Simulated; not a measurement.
# What uniaxial strain ε_zz = +3.00 % does to Pt

Take Pt in the fcc (Cu type) structure (space group Fm-3m, No. 225; a = 3.9721 Å; relaxed with 0.1 eV smearing) as the base. Axes: x, y, z lie along the cube axes.

It is then changed as follows: uniaxial strain ε_zz = +3.00 %, all other strain components held at zero, atoms relaxed at fixed cell.

Computed with PBE, without spin-orbit coupling. Settings: 28×28×28 k-points, 0.1 eV Fermi–Dirac smearing.

| quantity | base | changed | shift |
|---|---|---|---|
| shortest interatomic distance | 2.809 Å | 2.809 Å | 0.000 Å |
| energy relative to the base (free energy F) | 0 meV/atom | +13 meV/atom | +13 meV/atom |
| pressure (mean of the normal stresses, compression positive) | 0.0 GPa | -6.6 GPa | -6.6 GPa |
| band gap | zero | zero | – |
| stress (xx, yy, zz, yz, xz, xy; compression positive) | – | (-5.8, -5.8, -8.3, 0.0, 0.0, 0.0) GPa | – |

Final structure:

```
CELL_PARAMETERS angstrom
      0.00000     1.98603     2.04561
      1.98603     0.00000     2.04561
      1.98603     1.98603     0.00000
ATOMIC_POSITIONS crystal
  Pt 0.00000 0.00000 0.00000
```

Cost of the whole job for the changed cell (relaxation, final SCF and bands): very roughly 28 core-seconds.

No phonon test of stability was made. The final runs are not spin-polarised. Pt lies near a magnetic instability that expansion can trigger; it was not tested.
